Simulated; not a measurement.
The structure below was relaxed with PBEsol, scalar-relativistic without spin-orbit coupling.

Space group Pmmn, origin choice 1 (No. 59); a = 3.5756 Å, b = 3.5758 Å, c = 10.3427 Å, α = β = γ = 90.00°

```tsv
atom	site	symmetry	x	y	z
Hf	2a	mm2	0.0000	0.0000	0.8753
Zr	2a	mm2	0.0000	0.0000	0.3747
O	2b	mm2	0.5000	0.0000	0.0248
O	2b	mm2	0.0000	0.5000	0.4756
O	2b	mm2	0.0000	0.5000	0.2245
O	2b	mm2	0.5000	0.0000	0.2737
```

Q: Write out a cell with all atoms.

A: 
```cif
data_Hf2O8Zr2
_chemical_formula_sum 'Hf2 Zr2 O8'
_space_group_name_H-M_alt 'P 1'
_space_group_IT_number 1
_cell_length_a 3.57561
_cell_length_b 3.57584
_cell_length_c 10.34268
_cell_angle_alpha 90.000
_cell_angle_beta 90.000
_cell_angle_gamma 90.000
loop_
_space_group_symop_operation_xyz
  'x, y, z'
loop_
_atom_site_label
_atom_site_type_symbol
_atom_site_fract_x
_atom_site_fract_y
_atom_site_fract_z
_atom_site_occupancy
Hf1 Hf 0.00000 0.00000 0.87533 1
Zr1 Zr 0.00000 0.00000 0.37468 1
Hf2 Hf 0.50000 0.50000 0.12467 1
Zr2 Zr 0.50000 0.50000 0.62532 1
O1 O 0.00000 0.50000 0.97523 1
O2 O 0.00000 0.50000 0.47559 1
O3 O 0.00000 0.50000 0.22450 1
O4 O 0.00000 0.50000 0.72631 1
O5 O 0.50000 0.00000 0.02477 1
O6 O 0.50000 0.00000 0.52441 1
O7 O 0.50000 0.00000 0.27369 1
O8 O 0.50000 0.00000 0.77550 1
```
This is the conventional cell.

Each cell is one ordered arrangement of few atoms, which overstates ordering effects compared with a random alloy. Whether these cells are dynamically stable was not tested. The cell was made from ZrO2 by this change: x(Hf) = 0.5, 12 atoms, Pmmn.
